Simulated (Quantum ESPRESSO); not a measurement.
## A self-consistent single point of KCl (Fm-3m, 2 atoms in the cell) with Quantum ESPRESSO

Level of theory: PBEsol, GBRV 1.5 ultrasoft (PBESOL) pseudopotentials (plane waves; Quantum ESPRESSO).

This input was run:

```fortran
&CONTROL
  calculation = 'scf',
  prefix = 'kcl',
  outdir = './work',
  pseudo_dir = './',
  tprnfor = .true.,
  tstress = .true.,
/
&SYSTEM
  ibrav = 0,
  celldm(1) = 8.3965731586,
  nat = 2,
  ntyp = 2,
  ecutwfc = 40,
  ecutrho = 200,
  occupations = 'smearing',
  smearing = 'fermi-dirac',
  degauss = 0.000734986,
/
&ELECTRONS
  conv_thr = 1.0e-11,
  mixing_beta = 0.7,
/
ATOMIC_SPECIES
K     39.0983  k_pbesol_v1.4.uspp.F.UPF
Cl    35.4500  cl_pbesol_v1.4.uspp.F.UPF
ATOMIC_POSITIONS {crystal}
K     0.0000000000    0.0000000000    0.0000000000
Cl    0.5000000000    0.5000000000    0.5000000000
K_POINTS {automatic}
5 5 5  0 0 0
CELL_PARAMETERS {alat}
   0.0000000000     0.7071067812     0.7071067812
   0.7071067812     0.0000000000     0.7071067812
   0.7071067812     0.7071067812     0.0000000000
```

Output, abridged:

```
     Message from routine setup:
     using ibrav=0 with symmetry is DISCOURAGED, use correct ibrav instead
     G-vector sticks info
     --------------------
     sticks:   dense  smooth     PW     G-vecs:    dense   smooth      PW
     Sum         955     769    241                19891    14331    2421

     bravais-lattice index     =            0
     lattice parameter (alat)  =       8.3966  a.u.
     unit-cell volume          =     418.5923 (a.u.)^3
     number of atoms/cell      =            2
     number of atomic types    =            2
     number of electrons       =        16.00
     number of Kohn-Sham states=           12
     kinetic-energy cutoff     =      40.0000  Ry
     charge density cutoff     =     200.0000  Ry
     scf convergence threshold =      1.0E-11
     mixing beta               =       0.7000
     number of iterations used =            8  plain     mixing
     Exchange-correlation= SLA  PW   PSX  PSC
                           (   1   4  10   8   0   0   0)

     crystal axes: (cart. coord. in units of alat)
               a(1) = (   0.000000   0.707107   0.707107 )
               a(2) = (   0.707107   0.000000   0.707107 )
               a(3) = (   0.707107   0.707107   0.000000 )

     reciprocal axes: (cart. coord. in units 2 pi/alat)
               b(1) = ( -0.707107  0.707107  0.707107 )
               b(2) = (  0.707107 -0.707107  0.707107 )
               b(3) = (  0.707107  0.707107 -0.707107 )

     ./k_pbesol_v1.4.uspp.F.UPF
     Pseudo is Ultrasoft + core correction, Zval =  9.0
     Using radial grid of  841 points,  6 beta functions with:
     Q(r) pseudized with  6 coefficients,  rinner =    1.500   1.500   1.500
                                                       1.500   1.500

     ./cl_pbesol_v1.4.uspp.F.UPF
     Pseudo is Ultrasoft + core correction, Zval =  7.0
     Using radial grid of  909 points,  6 beta functions with:
     Q(r) pseudized with  8 coefficients,  rinner =    1.300   1.300   1.300
                                                       1.300   1.300

     atomic species   valence    mass     pseudopotential
     K                 9.00    39.09830     K ( 1.00)
     Cl                7.00    35.45000     Cl( 1.00)

     48 Sym. Ops., with inversion, found

   Cartesian axes

     site n.     atom                  positions (alat units)
         1        K      tau(   1) = (   0.0000000   0.0000000   0.0000000  )
         2        Cl     tau(   2) = (   0.7071068   0.7071068   0.7071068  )

     number of k points=    10  Fermi-Dirac smearing, width (Ry)=  0.0007
                       cart. coord. in units 2pi/alat
        k(    1) = (   0.0000000   0.0000000   0.0000000), wk =   0.0160000
        k(    2) = (   0.1414214   0.1414214  -0.1414214), wk =   0.1280000
        k(    3) = (   0.2828427   0.2828427  -0.2828427), wk =   0.1280000
   [... 7 lines left out ...]

     Dense  grid:    19891 G-vectors     FFT dimensions: (  40,  40,  40)

     Smooth grid:    14331 G-vectors     FFT dimensions: (  36,  36,  36)

     Initial potential from superposition of free atoms

     starting charge      15.4963, renormalised to      16.0000

     negative rho (up, down):  1.545E-02 0.000E+00

     Self-consistent Calculation

     iteration #  1     ecut=    40.00 Ry     beta= 0.70
     Davidson diagonalization with overlap
     ethr =  1.00E-02,  avg # of iterations =  7.9

     Threshold (ethr) on eigenvalues was too large:
     Diagonalizing with lowered threshold

     Davidson diagonalization with overlap
     ethr =  6.35E-04,  avg # of iterations =  2.4

     negative rho (up, down):  1.503E-02 0.000E+00

     total energy              =     -90.37610338 Ry
     estimated scf accuracy    <       0.09582756 Ry

     iteration #  2     ecut=    40.00 Ry     beta= 0.70
     Davidson diagonalization with overlap
     ethr =  5.99E-04,  avg # of iterations =  6.1

     negative rho (up, down):  1.446E-02 0.000E+00

     total energy              =     -90.40588882 Ry
     estimated scf accuracy    <       0.01698846 Ry

     iteration #  3     ecut=    40.00 Ry     beta= 0.70
     Davidson diagonalization with overlap
     ethr =  1.06E-04,  avg # of iterations =  8.7

     negative rho (up, down):  1.431E-02 0.000E+00

     total energy              =     -90.40936125 Ry
     estimated scf accuracy    <       0.00042713 Ry

   [... 5 blocks of this kind left out ...]

     iteration #  9     ecut=    40.00 Ry     beta= 0.70
     Davidson diagonalization with overlap
     ethr =  8.16E-12,  avg # of iterations =  4.9

     negative rho (up, down):  1.425E-02 0.000E+00

     total energy              =     -90.40968529 Ry
     estimated scf accuracy    <          7.1E-11 Ry

     iteration # 10     ecut=    40.00 Ry     beta= 0.70
     Davidson diagonalization with overlap
     ethr =  4.42E-13,  avg # of iterations =  6.1

     negative rho (up, down):  1.425E-02 0.000E+00

     End of self-consistent calculation

          k = 0.0000 0.0000 0.0000 (  1807 PWs)   bands (ev):

   -26.1796 -11.2335  -9.6994  -9.6994  -9.6994   0.8614   0.8614   0.8614
     5.9010   9.1496   9.1496   9.1496

          k = 0.1414 0.1414-0.1414 (  1805 PWs)   bands (ev):

   -26.1757 -11.3026  -9.7029  -9.7029  -9.6108   0.4218   0.7392   0.7392
     6.7867   8.9285   9.6441   9.6441

   [... 8 blocks of this kind left out ...]

     the Fermi energy is     1.9653 ev

!    total energy              =     -90.40968529 Ry
     estimated scf accuracy    <          5.1E-12 Ry
     smearing contrib. (-TS)   =       0.00000000 Ry
     internal energy E=F+TS    =     -90.40968529 Ry

     The total energy is F=E-TS. E is the sum of the following terms:
     one-electron contribution =     -30.14095913 Ry
     hartree contribution      =      19.84933771 Ry
     xc contribution           =     -18.36089756 Ry
     ewald contribution        =     -61.75716632 Ry

     convergence has been achieved in  10 iterations

     negative rho (up, down):  1.425E-02 0.000E+00

     Forces acting on atoms (cartesian axes, Ry/au):

     atom    1 type  1   force =    -0.00000000    0.00000000   -0.00000000
     atom    2 type  2   force =    -0.00000000   -0.00000000   -0.00000000

     Total force =     0.000000     Total SCF correction =     0.000000

     negative rho (up, down):  1.425E-02 0.000E+00
          total   stress  (Ry/bohr**3)                   (kbar)     P=       -9.92
  -0.00006744  -0.00000000  -0.00000000           -9.92       -0.00       -0.00
  -0.00000000  -0.00006744  -0.00000000           -0.00       -9.92       -0.00
  -0.00000000  -0.00000000  -0.00006744           -0.00       -0.00       -9.92

   JOB DONE.
```

The run converged in 10 iterations.

The starting cell comes from a database of computed structures (which also holds hypothetical and non-ambient phases and stackings), without a prior relaxation at this level.
